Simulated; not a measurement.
**Effect of uniaxial stress, 0.5 GPa tension along x on Cs2SnI6**

Take Cs$_{2}$SnI$_{6}$ (space group Fm-3m, No. 225; a = 12.033 Å) as the base. Axes: x, y, z lie along the cube axes.

Perturbation: uniaxial stress, 0.5 GPa tension along x, with the cell and atoms free to relax against it.

Calculations: PBE, PAW, 420 eV (no SOC), earlier PAW set. k-mesh 5×5×5 (Γ-centred); smearing 0.05 eV (Fermi–Dirac).

| quantity | base | changed | shift |
|---|---|---|---|
| volume per atom | 48.40 Å³ | 50.21 Å³ | +1.816 Å³ |
| space group | Fm-3m (No. 225) | I4/mmm (No. 139) | – |
| energy relative to the base (free energy F) | 0 meV/atom | +6.0 meV/atom | +6.0 meV/atom |
| band gap | 0.25 eV | 0.14 eV | -0.11 eV |
| gap character | direct at Γ | direct at Γ | – |
| electron mass | 0.25 mₑ (at Γ) | 0.33 mₑ along x, 0.27 mₑ across (at Γ) | – |
| valence-band top at Γ (three highest levels, from the VBM) | 0.00, 0.00, 0.00 eV | 0.00, -0.32, -0.32 eV | – |
| strain response (xx, yy, zz) | – | (+8.08, −2.02, −2.02) % | – |

With I present, leaving out spin-orbit coupling can change the band edges. Masses are band curvatures over ±0.01 Å⁻¹ around the edge. Stability under load was not tested beyond the relaxation. The zero or small gap of Cs2SnI6 can change with the level of theory. Labels are those of the standard path for the cell's own space group.
